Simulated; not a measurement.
The parent structure is C in the graphite type structure (space group P6_3/mmc, No. 194; a = 2.4581 Å, c = 6.5649 Å; layered, stacked along the Cartesian z axis). Axes: x lies along a and z along c of the hexagonal cell.

All numbers come from DFT with PBEsol-D3(BJ), PAW potentials and a 420 eV plane-wave cutoff, without spin-orbit coupling, earlier PAW set.

Before the change:

```
Quantity                         Value
-----------------------------  -------
Pressure                       0.0 GPa
Band gap                          zero
Shortest interatomic distance  1.419 Å
```

It is then changed as follows: uniaxial strain ε_yy = +2.03 %, all other strain components held at zero, atoms relaxed at fixed cell.

Question: Predict the new pressure, largest internal atomic displacement, energy relative to the base, band gap and shortest interatomic distance.

Answer: The pressure (mean of the normal stresses, compression positive) goes from zero to -8.6 GPa; the largest internal atomic displacement is 0.029 Å; the energy grows by 12 meV/atom; the band gap is still zero; the shortest interatomic distance rises by 0.009 Å, from 1.419 Å to 1.428 Å.

Whether these cells are dynamically stable was not tested. Gaps under 0.05 eV, about the width of the smearing, are given as zero.
